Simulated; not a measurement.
**Bulk modulus B0 of chalcopyrite LiInTe₂ at several levels of theory**

No measured value is used here.

| level (code) | value (GPa) | cell (Å³/atom) |
|---|---|---|
| LDA | 28.6 | 31.06 |
| BLYP | 20.4 | 36.24 |
| PBE | (withheld) | 34.10 |
| RPBE | (withheld) | 35.77 |
| PBE-D3(BJ) | 27.9 | 31.98 |
| PBE-D4 | 27.7 | 32.13 |
| r²SCAN | 25.9 | 33.38 |
| r²SCAN-D4 | (withheld) | 32.87 |
| r²SCAN+rVV10 | 27.7 | 32.67 |

Problem. Fill in the missing entries.

Solution. 
- PBE, value (GPa): 23.4
- RPBE, value (GPa): 20.9
- r²SCAN-D4, value (GPa): 27.1

BLYP, RPBE: the cell is over a tenth larger than the published one (both stay in the chalcopyrite structure; these functionals tend to underbind solids). Each level is taken at its own relaxed cell. Cutoffs differ between the levels. The program's density-functional and Hartree–Fock values are scalar-relativistic unless marked +SOC, with PAW data made under PBE.
